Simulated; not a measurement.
Consider the energy of the reaction as written. Reaction: 2 S (Fddd) + Ta (bcc) → cell A. A negative value means that the right-hand side lies lower.

Cell A: a layer of TaS2 (P6₃/mmc), 3 atoms, hexagonal cell of 3.30 Å (9.4 Å²), symmetry P-6m2 within 0.02 Å, 3.1 Å thick under 16 Å of vacuum, in-plane vectors held at the crystal's; planes from bottom to top: S | Ta | S; all atoms within 0.5 Å of the crystal's sites, in a cell too small to show a reconstruction; spin state with PBE: no moments, k-point mesh 10×10×1.
```xyz
3
Lattice="3.3007 0.0000 0.0000 -1.6504 2.8585 0.0000 0.0000 0.0000 19.0233" Properties=species:S:1:pos:R:3 pbc="T T T"
S      1.6504     0.9528     7.9406
Ta     0.0000     0.0000     9.5116
S      1.6504     0.9528    11.0827
```

Reference: S (Fddd), 32 atoms in the cell, k-point mesh 4×4×4 on the run's own vectors. Conventional cell: a = 10.321 Å, b = 12.692 Å, c = 24.375 Å, α = 90.00°, β = 90.00°, γ = 90.00°.

Reference: Ta (bcc, Im-3m), 1 atom in the cell, k-point mesh 26×26×26 on the run's own vectors. Conventional cell: a = b = c = 3.287 Å, α = β = γ = 90.00°.

Computed with an electronic-structure code (plane waves, PAW), the program's default PAW set, cutoff 420 eV. The structures are at rest with PBE+D3(BJ), within the held lattices; other levels are single points on them. Neutral cells; Fermi-Dirac smearing of at most 0.10 eV in the solids, energies taken to zero width. The lattices are those relaxed with PBE+D3(BJ), so at other levels the solids can be strained, which adds to the spread. Larger cells are relaxed from a start prepared with the learned potential CHGNet, on a coarser mesh till forces fall under 0.03 eV/Å, which some starts already meet. A dispersion term (D3(BJ), or D4 for r2SCAN) was computed beside these levels and is taken off wherever the name lacks it. No zero-point or thermal terms. No structure search was made; lower ones may exist. The runs are scalar-relativistic, without spin-orbit coupling.

Problem. What is the computed value (PBE)?

Solution. -3.25 eV, for 2 S (Fddd) + Ta (bcc) → cell A.

Problem. List the value at the remaining levels and say how far they part.

Solution. 
```csv
Functional,value (eV),less PBE
PBE+D3(BJ),-2.99,0.26
```

The levels shown span 0.26 eV, from PBE (-3.25) to PBE+D3(BJ) (-2.99).

The program is a quantum-chemistry and plane-wave code.
